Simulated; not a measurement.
Start from BeO in the wurtzite structure (space group P6_3mc, No. 186).

```
CELL_PARAMETERS angstrom
      2.69049     0.00000     0.00000
     -1.34524     2.33003     0.00000
      0.00000     0.00000     4.36988
ATOMIC_POSITIONS crystal
  Be 0.66667 0.33333 0.00145
  Be 0.33333 0.66667 0.50145
  O  0.66667 0.33333 0.62375
  O  0.33333 0.66667 0.12375
```

Cartesian axes are those of the cell as printed.

The values are results of r2SCAN/PAW, spin-orbit coupling left out, not measurements.

For the base:

The pressure is 0.00 GPa and the valence-band top at Γ comes out as 0.00, -0.04, -0.04 eV.

Modification: the symmetric strain tensor [-0.0151 0.0077 0.0034; 0.0077 -0.0160 -0.0046; 0.0034 -0.0046 0.0170], atoms relaxed at fixed cell.

Question: Predict the new pressure.

Answer: The pressure (mean of the normal stresses, compression positive) goes from zero to 3.51 GPa.

Question: Predict the new energy relative to the base.

Answer: The energy grows by 8.8 meV/atom.

Question: What does the calculation give for the valence-band top at Γ after the change?

Answer: The valence-band top at Γ (three highest levels, from the VBM) goes from 0.00, -0.04, -0.04 eV to 0.00, -0.11, -0.24 eV.

The levels and masses belong to the bands next to the band gap. Whether these cells are dynamically stable was not tested.
